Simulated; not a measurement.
Start of a relaxation of zinc blende HgS, (001) cell, strained to Ge (HgS held in this type, which need not be the stable form; held in plane at the lattice of Ge):

```
CELL_PARAMETERS angstrom
      4.07765     0.00000     0.00000
      0.00000     4.07765     0.00000
      0.00000     0.00000     6.17496
ATOMIC_POSITIONS crystal
  Hg 0.00000 0.00000 0.00000
  S  0.50000 0.00000 0.25000
  Hg 0.50000 0.50000 0.50000
  S  0.00000 0.50000 0.75000
```

Calculation: PBE (plane waves to 420 eV, PAW). Spin–orbit coupling is left out. Its k-point mesh 8×8×5, Fermi–Dirac width 0.01 eV.

Held fixed: cell quantities a, b, angles; free forces relaxed under 0.01 eV/Å.

Task: What does it relax into, and how much energy is released?

Result: The energy falls by 0.012 eV, and the end has space group I-4m2, which the start had and the run cannot lower.

```
CELL_PARAMETERS angstrom
      4.07765     0.00000     0.00000
      0.00000     4.07765     0.00000
      0.00000     0.00000     6.31205
ATOMIC_POSITIONS crystal
  Hg 0.00000 0.00000 0.00000
  S  0.50000 0.00000 0.25000
  Hg 0.50000 0.50000 0.50000
  S  0.00000 0.50000 0.75000
```
